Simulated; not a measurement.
A periodic model of amorphous Si24O48H2:

```xyz
74
Lattice="10.3731 -0.2954 0.0140 -0.2954 10.5868 -0.0272 0.0140 -0.0272 10.0981" Properties=species:S:1:pos:R:3 pbc="T T T"
Si     9.5191     0.6685     2.4984
Si     7.0405     0.6904     8.0662
Si     6.3548    10.2711     3.2644
Si     0.8390     4.1431     6.2449
Si     3.8430     4.1675     7.3515
Si     5.8440     7.8447     9.6666
Si     4.7198     0.0821     9.4930
Si     3.0870     6.0650     2.7521
Si     9.8104    -0.2359     9.5493
Si     2.5846     4.5937     0.1436
Si     3.0947     3.2066     2.6716
Si     1.3038     1.5287     4.5681
Si     5.2602     9.3438     6.0234
Si     8.9320     7.4465     9.7620
Si     2.0191     9.5047     6.1035
Si     8.8125     6.4137     2.6311
Si     5.8907     7.2300     2.4513
Si     5.5925     6.5583     6.9763
Si     8.7095     3.5183     1.5518
Si     2.3629     0.1761     8.9637
Si     6.0721     2.4854     2.9150
Si    10.0049     4.5636     9.0348
Si     6.4797     3.1382     6.1410
Si     0.8010     6.9633     4.5668
O      3.6075     9.3834     6.0040
O      2.5630     2.0219     3.6498
O      2.4430     3.2824     1.1533
O      6.0564     8.8409     2.5735
O      0.8722     0.8075     9.0904
O      5.9642     9.9554     7.3802
O      8.5329     0.2907     8.7044
O      8.2394     0.0358     3.2618
O      6.3293     2.5866     4.5043
O      1.1290     4.9116     9.6449
O      5.0522     9.2471     9.9340
O      6.0229     1.0697     9.3443
O      7.4521     8.0070     9.3925
O      9.4428     6.1138     8.9939
O      2.8099     4.6148     3.4485
O      4.6802     3.1412     2.4276
O      3.7346     0.5692     8.1534
O     10.1350     3.9545     7.5127
O      5.6360     7.7804     5.8722
O      3.2103     0.0375     0.2700
O      4.3230     5.5740     6.6530
O      9.2244     4.8693     2.3119
O      1.1545     8.2433     5.5703
O      5.7276     6.9013     0.8653
O      4.8821     3.0213     6.8621
O      7.1582     3.2276     1.9211
O      0.7510     5.5627     5.4065
O      9.6557    -0.0944     1.0553
O      0.3535     0.7032     3.5353
O      0.5523     2.7944     5.3100
O      9.0274     3.6715    10.0311
O      9.0905     7.3128     1.2802
O      9.8652     8.7367     9.2181
O      1.6613     9.3991     7.8503
O      7.0505     5.9008     7.0988
O      5.0995     7.2126     8.4002
O      2.9910     5.8695     1.1193
O      1.9288     7.0249     3.3841
O      2.3282     3.8824     6.8126
O      5.9265     0.8920     2.4780
O      9.5483     2.2598     2.1601
O      1.7827     0.3807     5.6697
O      5.8136    10.2085     4.7860
O      7.2342     6.5104     3.0375
O      4.5391     6.6812     3.1696
O      7.2253     1.8106     6.9460
O      3.6529     4.2988     9.0144
O      9.7270     6.9477     3.8739
H      7.0894     4.9280     6.6526
H      0.7758     8.9962     8.1434
```

The numbers are results of PBE, scalar-relativistic without spin-orbit coupling (plane waves to 420 eV, PAW), not measurements. The usual formal charges leave 2 electrons over, so the level spacing at the Fermi energy parts defect or band states and needn't be the band gap.

Preparation: random packing, a CHGNet melt and quench, and a DFT relaxation. O atoms were pushed apart under 1.9 Å during the dynamics, to hinder bonds among them. The hot cell started wider than the set density and was brought back towards it in steps. It is the lowest in DFT energy of 2 quenches. It is a model cell: composition and starting density were chosen by hand, and all elements were melted together. No dispersion term was used. A short ab initio anneal came between quench and relaxation. Its density started from a set value of 2.16 and ended at 2.16 g/cm³. The simulated quench (nominally 390 K/ps over its main leg) is rapid and tends to freeze in more defects than a deposited or slowly cooled glass has. A cell of this size samples the disorder only roughly. The volume was held where the preparation left it and the shape relaxed, at a PBE pressure of -1.3 GPa (tension). Stress components on the final sampling reach 2.5 GPa. On a 2×2×2 Γ-centred mesh force components of up to 0.18 eV/Å stay, since the relaxation ran on the zone centre alone. Cycles of charging lowered its energy after that relaxation.

Bonds are counted up to Si-Si 2.60 Å, Si-O 1.96 Å, Si-H 1.70 Å, O-O 1.58 Å, O-H 1.16 Å, H-H 0.90 Å. Two cations that share two anions don't count as bonded, nor two that share one unless they lie closer than Si-Si 2.38 Å.

Task: Give the coordination numbers, mean bond lengths and angles.

Result: 
```yaml
Mean coordination of Si by anions: 3.96 (1 with 3, 23 with 4)
Mean coordination of O: 2.02 (47 with 2, 1 with 3)
Mean coordination of H: 1.00 (2 with 1)
Mean Si-O bond: 1.645 Å (spread 0.036 Å, 95 counted)
Mean O-H bond: 1.044 Å (spread 0.027 Å, 2 counted)
Bond angle at Si: mean 109.3°, spread 6.6°
Bond angle at O: mean 139.6°, spread 18.2°
```

Task: Which atoms depart from the most common coordination of their element?

Result: Si23 has 3 (O70 1.72 Å, O33 1.73 Å, O49 1.76 Å); O58 has 3 (H74 1.02 Å, Si15 1.79 Å, Si20 1.79 Å).

Task: List the pairs of like atoms that count as bonded by the rules above.

Result: There are none by these rules.
